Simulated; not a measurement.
# What Mo → Ru does to MoSi2

The parent structure is MoSi₂ (space group P6_222, No. 180; a = 4.6134 Å, c = 6.6094 Å; a cell from a computed database, its experimental status unchecked).

One thing is altered: Ru takes the place of Mo on all its sites; the structure is relaxed again.

Computed with Kohn–Sham DFT with the PBE functional, run with PAW and 420 eV plane waves, scalar-relativistic without spin-orbit coupling, earlier PAW set. Γ-centred 12×12×7 mesh, Fermi–Dirac width 0.05 eV, for the changed cell.

The volume per atom drops by 0.301 Å³, from 13.54 Å³ to 13.23 Å³ and the lattice parameter a shrinks by 16.0 pm to 445.3 pm. The c/a ratio rises by 0.1247 to 1.557 and the space group stays P6_222 (No. 180). The shortest interatomic distance drops by 1.08 pm (256.3 pm → 255.3 pm) and the band gap changes from 0.06 eV to zero.

Whether these cells are dynamically stable was not tested. As relaxed here, RuSi2 is a hypothetical phase, not in the database extracts checked. The final runs are not spin-polarised. RuSi2 has a high density of states at the Fermi level and may be magnetic at this level. A zero or small gap of MoSi2 can be the functional's error rather than a property of the material.
